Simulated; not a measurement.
A computed series for Co: response to strain

Start from Co in the hcp (Mg type) structure (space group P6_3/mmc, No. 194; a = 2.4935 Å, c = 4.0368 Å; ferromagnetic; relaxed with 0.1 eV smearing). Axes: x lies along a and z along c of the hexagonal cell.

Strains are applied to the cell and any free atomic positions relax; under biaxial strain the out-of-plane vector relaxes too.

Calculations: PBE (plane waves to 420 eV, PAW, scalar-relativistic without spin-orbit coupling).

Notes on the quantities. pressure: mean of the normal stresses, compression positive.

| change | pressure | space group | shortest interatomic distance | largest site moment |
|---|---|---|---|---|
| base | 0.0 GPa | P6_3/mmc (No. 194) | 2.479 Å | 1.69 μB |
| biaxial strain +0.65 %, plane normal [001], relaxed out of plane | -1.9 GPa | P6_3/mmc (No. 194) | 2.479 Å | 1.69 μB |
| biaxial strain +1.20 %, plane normal [001], relaxed out of plane | -3.4 GPa | P6_3/mmc (No. 194) | 2.478 Å | 1.70 μB |
| biaxial strain +2.45 %, plane normal [001], relaxed out of plane | -6.5 GPa | P6_3/mmc (No. 194) | 2.477 Å | 1.71 μB |
| biaxial strain +4.15 %, plane normal [001], relaxed out of plane | -9.8 GPa | P6_3/mmc (No. 194) | 2.476 Å | 1.72 μB |
| isotropic strain +1.22 % | -7.1 GPa | P6_3/mmc (No. 194) | 2.509 Å | 1.72 μB |
| isotropic strain +2.01 % | -11.0 GPa | P6_3/mmc (No. 194) | 2.529 Å | 1.74 μB |
| uniaxial strain ε_xx = −0.16 % | 0.4 GPa | Cmcm (No. 63) | 2.478 Å | 1.69 μB |
| uniaxial strain ε_yy = −1.06 % | 2.4 GPa | Cmcm (No. 63) | 2.474 Å | 1.68 μB |
| uniaxial strain ε_zz = −1.28 % | ? | P6_3/mmc (No. 194) | ? | 1.67 μB |

Question: Some entries are withheld; estimate them.

Answer: 
- uniaxial strain ε_zz = −1.28 %, pressure: 2.8 GPa
- uniaxial strain ε_zz = −1.28 %, shortest interatomic distance: 2.458 Å

The magnetic state is the one reached from the starting moments; the real material's order can differ, and small cells can't hold many antiferromagnetic ones. No phonon test of stability was made.

The program is a code for electronic structure.
